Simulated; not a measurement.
**HfN, response to strain**

The reference is HfN in the rock salt structure (space group Fm-3m, No. 225; relaxed with 0.1 eV smearing).

```
CELL_PARAMETERS angstrom
      0.00000     2.27408     2.27408
      2.27408     0.00000     2.27408
      2.27408     2.27408     0.00000
ATOMIC_POSITIONS crystal
  N  0.00000 0.00000 0.00000
  Hf 0.50000 0.50000 0.50000
```

Cartesian axes are those of the cell as printed.

Strains are applied to the cell and any free atomic positions relax; under biaxial strain the out-of-plane vector relaxes too; under stress the whole cell relaxes.

Level of theory: PBE, no spin-orbit coupling.

Notes on the quantities. energy relative to the base: free energy F; pressure: mean of the normal stresses, compression positive.

| case | energy relative to the base | space group | volume per atom | pressure |
|---|---|---|---|---|
| base | 0 meV/atom | Fm-3m (No. 225) | 11.76 Å³ | 0.0 GPa |
| biaxial strain +1.01 %, plane normal [110], relaxed out of plane | +3.7 meV/atom | Immm (No. 71) | 11.91 Å³ | -3.2 GPa |
| isotropic strain −3.79 % | +142 meV/atom | Fm-3m (No. 225) | 10.47 Å³ | 39.0 GPa |
| isotropic strain +1.35 % | +15 meV/atom | Fm-3m (No. 225) | 12.24 Å³ | -9.7 GPa |
| isotropic strain +2.68 % | +57 meV/atom | Fm-3m (No. 225) | 12.73 Å³ | -17.6 GPa |
| uniaxial strain ε_yy = +1.82 % | +6.4 meV/atom | I4/mmm (No. 139) | 11.97 Å³ | -4.4 GPa |
| uniaxial strain ε_zz = +3.38 % | +21 meV/atom | I4/mmm (No. 139) | 12.16 Å³ | -7.5 GPa |
| uniaxial stress, 1 GPa tension along x | +0.1 meV/atom | I4/mmm (No. 139) | 11.78 Å³ | – |
| uniaxial stress, 2 GPa tension along x | +0.3 meV/atom | I4/mmm (No. 139) | 11.79 Å³ | – |

A biaxial case was relaxed in a doubled cell and then solved in the primitive one. Stability under load was not tested beyond the relaxation. All final runs are without spin polarisation. An odd electron count without spin: HfN.
